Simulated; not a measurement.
Starting structure for a constructed model of the (0001) surface of hcp Ti, a layer of Mo in place of the third plane (bottom of the slab: a bare face, its two planes held).

```
CELL_PARAMETERS angstrom
      2.93864     0.00000     0.00000
     -1.46932     2.54493     0.00000
      0.00000     0.00000    28.00000
ATOMIC_POSITIONS crystal
  Ti 0.66667 0.33333 0.29363
  Ti 0.33333 0.66667 0.37669
  Ti 0.66667 0.33333 0.45975
  Mo 0.33333 0.66667 0.54153
  Ti 0.66667 0.33333 0.62331
  Ti 0.33333 0.66667 0.70637
```

The numbers are results of PBE (plane waves to 420 eV, PAW), not measurements.

Model: 6-atom slab, 11.6 Å thick at the start, 15x15x1 mesh, Fermi-Dirac 0.1 eV, dipole correction, 2 atoms held, the rest relaxed; held to the start's symmetry, so lower structures may exist; no spin, no spin-orbit, no U. Held atoms (counted from 1): 1, 2.

Task: Which atoms move most when this structure relaxes, how far, and what energy is gained?

Result: the energy falls by 0.045 eV. In PBE it lies 0.04 eV a 1x1 cell over the lowest computed structure of the same composition (a layer of Mo in place of the second plane). Moves over a fifth of the largest (Å, atoms counted from 1):

```json
[
 {"atom": "Ti6", "Δx": "0.00", "Δy": "0.00", "Δz": "-0.18"}
]
```

Path of the relaxation:

```json
[
 {"step": "1", "E − E_final (eV)": "0.045", "largest force component (eV/Å)": "0.530"},
 {"step": "2", "E − E_final (eV)": "0.014", "largest force component (eV/Å)": "0.360"},
 {"step": "3", "E − E_final (eV)": "0.000", "largest force component (eV/Å)": "0.027"},
 {"step": "4", "E − E_final (eV)": "0.000", "largest force component (eV/Å)": "0.018"}
]
```
